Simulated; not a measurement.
## Effective masses and thermopower of BeSe under load (space group I-4m2)

```xyz
2
Lattice="0.0000 2.5744 2.6051 2.5744 0.0000 2.6051 2.5744 2.5744 0.0000" Properties=species:S:1:pos:R:3 pbc="T T T"
Be     0.0000     0.0000     0.0000
Se     1.2872     1.2872     1.3025
```

The numbers are results of r2SCAN with spin-orbit coupling, rigid bands (plane waves, PAW), not measurements. Condition of this run: uniaxial stress zz = -1 GPa (compression positive) (the target of the relaxation). Cell: cell and atoms relaxed with r2SCAN, then loaded as said.

```
Item                                                                                                                                                              Result
---------------------------------------------------------------------------------------------------------------------------------------  -------------------------------
band gap                                                                                                                                                         2.94 eV
electron conductivity mass (300 K, dilute)                                                                                               0.41 (x), 0.41 (y), 0.28 (z) mₑ
hole conductivity mass (300 K, dilute)                                                                                                   0.60 (x), 0.60 (y), 0.65 (z) mₑ
effective density of states N_c (300 K)                                                                                                                      1.3e19 cm⁻³
effective density of states N_v (300 K)                                                                                                                      1.3e19 cm⁻³
density-of-states mass, electrons                                                                                                                                0.65 mₑ
density-of-states mass, holes                                                                                                                                    0.65 mₑ
Seebeck coefficient, n-type 1e19 cm⁻³, 300 K                                                                                                                   -249 μV/K
best n-type power factor at 300 K for τ = 10 fs (best axis; densities from 1e16 to 1e21 cm⁻³ tried, whether or not they can be reached)      7.8 μW/(cm·K²) at 1e20 cm⁻³
Seebeck coefficient, p-type 1e19 cm⁻³, 300 K                                                                                                                    286 μV/K
best p-type power factor at 300 K for τ = 10 fs (best axis; densities from 1e16 to 1e21 cm⁻³ tried, whether or not they can be reached)      7.4 μW/(cm·K²) at 3e20 cm⁻³
```

Rigid bands; masses and Seebeck coefficients take one relaxation time τ for all states and one kind of carrier; polarons and phonon drag are left out.
